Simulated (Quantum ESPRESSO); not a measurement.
Worked example: self-consistent single point of Mo2H2O7 (P2_1/m, 22 atoms in the cell) in Quantum ESPRESSO.

Level of theory: PBEsol, GBRV 1.5 ultrasoft (PBESOL) pseudopotentials (plane waves; Quantum ESPRESSO 7.5).

The change in words: lattice scaled by 1.015; ecutwfc: 40 Ry → 24 Ry; ecutrho: 320 Ry → 192 Ry. Reference geometry:
```
Mo2H2O7
1.0
    7.51952     0.00000     0.00000
    0.00000     3.78006     0.00000
   -2.52094     0.00000     9.30001
H Mo O
4 4 14
Direct
  0.33125   0.25000   0.74202
  0.66875   0.75000   0.25798
  0.38602   0.25000   0.29173
  0.61398   0.75000   0.70827
  0.18342   0.75000   0.97283
  0.81658   0.25000   0.02717
  0.16005   0.25000   0.44138
  0.83995   0.75000   0.55862
  0.29386   0.25000   0.63708
  0.70614   0.75000   0.36292
  0.35051   0.75000   0.87923
  0.64949   0.25000   0.12077
  0.09968   0.25000   0.96356
  0.90032   0.75000   0.03644
  0.31556   0.75000   0.14937
  0.68444   0.25000   0.85063
  0.09657   0.75000   0.46684
  0.90343   0.25000   0.53316
  0.97282   0.75000   0.74112
  0.02718   0.25000   0.25888
  0.38467   0.25000   0.39367
  0.61533   0.75000   0.60633
```

Reference input (self-consistent single point, DFT, PBEsol, plane waves, GBRV 1.5 ultrasoft (PBESOL) pseudopotentials): ecutwfc = 40 Ry; ecutrho = 320 Ry; occupations = fixed; potentials = {H: h_pbesol_v1.4.uspp.F.UPF, Mo: mo_pbesol_v1.uspp.F.UPF, O: o_pbesol_v1.2.uspp.F.UPF}; K_POINTS = automatic 3 6 3 0 0 0; nbnd = 78; conv_thr = 1e-10 Ry; mixing_beta = 0.7. This run's input differs from it in these lines:

```diff
@@ -9,10 +9,10 @@
     ibrav = -12
-    celldm(1) = 14.2098333886
-    celldm(2) = 0.502699640403
-    celldm(3) = 1.281415566741
-    celldm(5) = -0.261626588464
+    celldm(1) = 14.4229812674
+    celldm(2) = 0.502699640332
+    celldm(3) = 1.281415506618
+    celldm(5) = -0.261626588260
     nat = 22
     ntyp = 3
-    ecutwfc = 40
-    ecutrho = 320
+    ecutwfc = 24
+    ecutrho = 192
     occupations = 'fixed'
```

Log, with long lists cut:

```
     Self-consistent Calculation

     iteration #  1     ecut=    24.00 Ry     beta= 0.70

     negative rho (up, down):  4.173E-03 0.000E+00

     total energy              =   -1008.00204263 Ry
     estimated scf accuracy    <       7.65168121 Ry

     iteration #  2     ecut=    24.00 Ry     beta= 0.70

     negative rho (up, down):  1.487E-03 0.000E+00

     total energy              =    -999.14469293 Ry
     estimated scf accuracy    <     112.62576493 Ry

     iteration #  3     ecut=    24.00 Ry     beta= 0.70

     negative rho (up, down):  5.539E-04 0.000E+00

     total energy              =   -1009.17436221 Ry
     estimated scf accuracy    <      28.38804678 Ry

   [... 19 blocks of this kind left out ...]

     iteration # 23     ecut=    24.00 Ry     beta= 0.70

     negative rho (up, down):  1.637E-03 0.000E+00

     total energy              =   -1012.53294993 Ry
     estimated scf accuracy    <          2.2E-10 Ry

     iteration # 24     ecut=    24.00 Ry     beta= 0.70

     negative rho (up, down):  1.637E-03 0.000E+00
     End of self-consistent calculation

     highest occupied, lowest unoccupied level (ev):     3.9860    5.7252

!    total energy              =   -1012.53294993 Ry
     estimated scf accuracy    <          8.8E-11 Ry

     convergence has been achieved in  24 iterations

     negative rho (up, down):  1.637E-03 0.000E+00

     Forces acting on atoms (cartesian axes, Ry/au):

     atom    1 type  1   force =     0.00116998    0.00000000   -0.01287780
     atom    2 type  1   force =    -0.00116998    0.00000000    0.01287780
     atom    3 type  1   force =    -0.00903314   -0.00000000    0.00577241
     atom    4 type  1   force =     0.00903314   -0.00000000   -0.00577241
     atom    5 type  2   force =     0.05791730    0.00000000    0.02677727
     atom    6 type  2   force =    -0.05791730    0.00000000   -0.02677727
   [... lines left out ...]
     Total force =     0.256080     Total SCF correction =     0.000026
   [... lines left out ...]

     negative rho (up, down):  1.637E-03 0.000E+00
          total   stress  (Ry/bohr**3)                   (kbar)     P=     -534.37
  -0.00358569   0.00000000  -0.00001915         -527.47        0.00       -2.82
   0.00000000  -0.00354822   0.00000000            0.00     -521.96        0.00
  -0.00001915   0.00000000  -0.00376388           -2.82        0.00     -553.69

   JOB DONE.
```

The run converged in 24 iterations. Against the reference run the free energy rises by 678 meV/atom, the pressure goes from -8.36 to -53.44 GPa, the largest force goes from 1.442 to 2.405 eV/Å and the gap on the mesh goes from 1.942 to 1.739 eV. Two changes act at once here, and 24 Ry is too low a cutoff for these pseudopotentials: most of the rise in energy and of the shift in pressure is basis-set error (for the pressure, Pulay stress), not the response to the stretched lattice. The changes in forces and gap mix both effects too.

The starting cell comes from a database of computed structures (which also holds hypothetical and non-ambient phases and stackings), without a prior relaxation at this level. For this run, on top of that: lattice scaled by 1.015. Forces in this geometry exceed 1 eV/Å.

Cost on one core of a shared machine: roughly 7 min.
